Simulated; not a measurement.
# By hand: energy of one form of WO3 over another

This concerns the energy of one form of WO3 over another. The value is E(A) − E(B), in meV per atom.

A: WO3 (Pbca), 32 atoms in the cell; this is a cell whose start was taken from, or built on, an entry of a structure database, and that this text hasn't matched to a measured one; spin state with PBE: run without spin. Conventional cell: a = 7.524 Å, b = 7.869 Å, c = 7.721 Å, α = β = γ = 90.00°.

B: WO3 (P2₁/c), 16 atoms in the cell; this is a cell whose start was taken from, or built on, an entry of a structure database, and that this text hasn't matched to a measured one; spin state with PBE: run without spin.
```
CELL_PARAMETERS angstrom
      0.00000    -5.36166     0.00000
     -5.38239     0.00000    -0.06318
      0.11298     0.00000    -7.87369
ATOMIC_POSITIONS crystal
  W  0.72935 0.25082 0.28190
  W  0.27065 0.74918 0.71810
  W  0.22935 0.74918 0.21810
  W  0.77065 0.25082 0.78190
  O  0.99111 0.50939 0.76632
  O  0.00889 0.49061 0.23368
  O  0.49111 0.49061 0.73368
  O  0.50889 0.50939 0.26632
  O  0.27961 0.74963 0.99621
  O  0.72039 0.25037 0.00379
  O  0.77961 0.25037 0.50379
  O  0.22039 0.74963 0.49621
  O  0.99676 0.99667 0.23378
  O  0.00324 0.00333 0.76622
  O  0.49676 0.00333 0.26622
  O  0.50324 0.99667 0.73378
```

Setting: static, neutral cells (PAW) whose structures rest at the PBE level. The program runs with its default PAW set. Other levels take these structures. The lattices are those relaxed with PBE, so at other levels the solids can be strained, which adds to the spread. Larger cells are relaxed from a start prepared with the learned potential CHGNet, on a coarser mesh till forces fall under 0.03 eV/Å, which some starts already meet. A dispersion term (D3(BJ), or D4 for r2SCAN) was computed beside these levels and is taken off wherever the name lacks it. The runs are scalar-relativistic, without spin-orbit coupling. The d electrons get no Hubbard U.

Total energies of the cells in eV, at zero smearing width. They compare only within one column; the weights balance every element.

```tsv
cell	atoms	weight	PBE	RPBE
A: WO3 (Pbca)	32	+1	-96707.29188	-96852.18966
B: WO3 (P2₁/c)	16	−2	-48353.62034	-48426.05523
```

PBE: (-96707.29188) − 2 × (-48353.62034) = -0.051 eV; dividing by 32 atoms gives -2 meV/atom.

RPBE: (-96852.18966) − 2 × (-48426.05523) = -0.079 eV; dividing by 32 atoms gives -2 meV/atom.
